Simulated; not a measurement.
Defect migration in Zn(GaS2)2 (I-4): S vacancy, charge state +2. All values below come from PBE, PAW (plane waves to 420 eV).

56-site cell at the relaxed PBE lattice, the Γ point alone, smearing 0.01 eV, spin-restricted, no finite-size correction. Static, classical nuclei. The charge state is imposed; whether it is stable for some Fermi level was not computed. Forms of the defect that were not tried may lie lower.

Image 1 of the converged band (one S atom jumps into the vacancy from a nearby S site), 0.39 eV above the start, with the true forces in eV/Å:

```xyz
55
Lattice="10.741 0.000 0.000 0.000 10.741 0.000 0.000 0.000 10.507" Properties=species:S:1:pos:R:3:forces:R:3 pbc="T T T"
Zn     3.060    -0.318     2.908    0.0142   -0.0142    0.0159
Zn     2.753     5.414     2.663    0.0220    0.0181   -0.0216
Zn     8.024     0.093     2.695    0.0043    0.0077   -0.0046
Zn     7.886     5.489     2.711    0.1247   -0.1174   -0.1053
Ga    -0.325    -0.207    -0.389   -0.0038   -0.1208   -0.0423
Ga     0.152     5.188    -0.013   -0.0548    0.0862    0.0196
Ga     5.413     0.000    -0.019   -0.0023   -0.0054    0.0028
Ga     5.337     5.369    -0.022    0.0174   -0.0043    0.0020
Ga    -0.164     3.014     3.069   -0.0596    0.0880   -0.0137
Ga     0.060     8.012     2.549    0.0162   -0.0102    0.0178
Ga     5.380     2.707     2.548    0.0148    0.0065    0.0154
Ga     5.423     8.038     2.632    0.0287   -0.0159   -0.0057
S      1.385     6.688     1.237    0.0267    0.0381   -0.0116
S      6.740     1.399     1.243   -0.0065    0.0032   -0.0013
S      6.720     6.772     1.206    0.0235   -0.0270   -0.0011
S      4.094     1.398     3.954    0.0032   -0.0064    0.0077
S      4.108     6.753     4.029    0.0142   -0.0084   -0.0026
S      9.463     1.360     4.130    0.0097    0.0222   -0.0364
S      9.465     6.701     3.914    0.0120   -0.0030    0.0065
S      3.992     3.993     1.257    0.0100   -0.0040   -0.0035
S      4.077     9.298     1.223    0.0155   -0.0194    0.0095
S      9.718     3.568     1.142   -0.3882    0.3429    0.1173
S      9.471     9.509     1.343    0.0201   -0.0239    0.0156
S      1.403     4.135     4.165    0.0198   -0.0067   -0.0466
S      1.301     9.394     3.958    0.0138   -0.0085    0.0199
S      6.657     4.006     3.963    0.0011    0.0083    0.0116
S      6.713     9.379     4.002    0.0111   -0.0002   -0.0115
Zn     0.040     2.705     7.757    0.0044   -0.0025    0.0386
Zn    -0.001     7.962     7.948    0.0099   -0.0194   -0.0550
Zn     5.367     2.687     7.950    0.0025   -0.0064   -0.0011
Zn     5.388     8.043     7.869    0.0075   -0.0100   -0.0019
Ga     2.753     2.665     5.339    0.0006   -0.0078    0.0001
Ga     2.683     8.067     5.295    0.0150   -0.0226   -0.0017
Ga     7.988     2.701     5.330    0.0019    0.0110    0.0012
Ga     8.093     8.020     5.268    0.0080   -0.0159   -0.0182
Ga     2.715     0.022     7.890    0.0019   -0.0140   -0.0092
Ga     2.751     5.363     7.822   -0.0205   -0.0218    0.0425
Ga     7.974    -0.035     7.760    0.0120   -0.0062    0.0149
Ga     8.063     5.371     7.948   -0.0027    0.0132   -0.0053
S      4.130     4.072     6.495   -0.0247   -0.0119    0.0188
S      4.032     9.457     6.534    0.0107   -0.0116   -0.0081
S      9.359     4.100     6.513    0.0061   -0.0195    0.0075
S      9.428     9.385     6.544   -0.0023    0.0073   -0.0145
S      1.501     3.934     9.131   -0.0365    0.0062    0.0705
S      1.403     9.415     9.292    0.0334   -0.0613   -0.0351
S      6.769     4.018     9.299    0.0122    0.0002   -0.0076
S      6.781     9.392     9.223    0.0036   -0.0018    0.0021
S      1.372     1.245     6.477   -0.0047    0.0061    0.0112
S      1.349     6.668     6.525    0.0113   -0.0320   -0.0127
S      6.611     1.286     6.480    0.0136   -0.0048    0.0079
S      6.753     6.649     6.540    0.0037   -0.0014   -0.0143
S      3.958     1.343     9.312    0.0003   -0.0078   -0.0027
S      3.979     6.720     9.218    0.0093   -0.0082    0.0035
S      9.269     1.389     9.092    0.0382   -0.0291    0.0466
S      9.436     6.590     9.353   -0.0223    0.0464   -0.0318
```
